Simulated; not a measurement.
Base system: HgS (space group P3_221, No. 154; a = 4.467 Å, c = 9.759 Å; made of chains).

Structures relaxed with PBE, no spin-orbit coupling, earlier PAW set.

Base:

Simulated powder pattern, Cu Kα, λ = 1.54184 Å (kinematic, ideal powder, no thermal factors, no anomalous dispersion; the 14 strongest lines at most, above 2 %, up to 2θ = 90°):

| 2θ (°) | I/Imax (%) | hkl |
|---|---|---|
| 22.99 | 20 | (100) |
| 24.76 | 100 | (101) |
| 27.42 | 22 | (003) |
| 29.47 | 74 | (012) |
| 36.08 | 21 | (013) |
| 41.48 | 24 | (111) |
| 43.87 | 25 | (104) |
| 44.62 | 14 | (112) |
| 47.95 | 19 | (201) |
| 49.51 | 18 | (113) |
| 50.78 | 18 | (022) |
| 52.51 | 13 | (015) |
| 63.64 | 15 | (210) |
| 70.63 | 16 | (213) |

The change: every Hg is replaced by Pb, then cell and atoms are relaxed.

Problem. How do the reflections move or split?

Solution. 
Simulated powder pattern, Cu Kα, λ = 1.54184 Å (kinematic, ideal powder, no thermal factors, no anomalous dispersion; the 14 strongest lines at most, above 2 %, up to 2θ = 90°):

| 2θ (°) | d (Å) | I/Imax (%) | hkl |
|---|---|---|---|
| 25.68 | 3.469 | 96 | (111) |
| 29.74 | 3.005 | 100 | (200) |
| 42.55 | 2.125 | 76 | (220) |
| 50.36 | 1.812 | 51 | (311) |
| 52.77 | 1.735 | 27 | (222) |
| 61.75 | 1.502 | 13 | (400) |
| 68.00 | 1.379 | 22 | (331) |
| 70.02 | 1.344 | 35 | (420) |
| 77.88 | 1.227 | 27 | (422) |
| 83.62 | 1.156 | 17 | (333) |

The indices refer to each structure's own conventional cell; one index is shown for lines that coincide. The space group is now Fm-3m (No. 225).

Whether these cells are dynamically stable was not tested. No dispersion term is included, though the crystal is made of layers, chains or molecules, so its spacings can come out too wide.
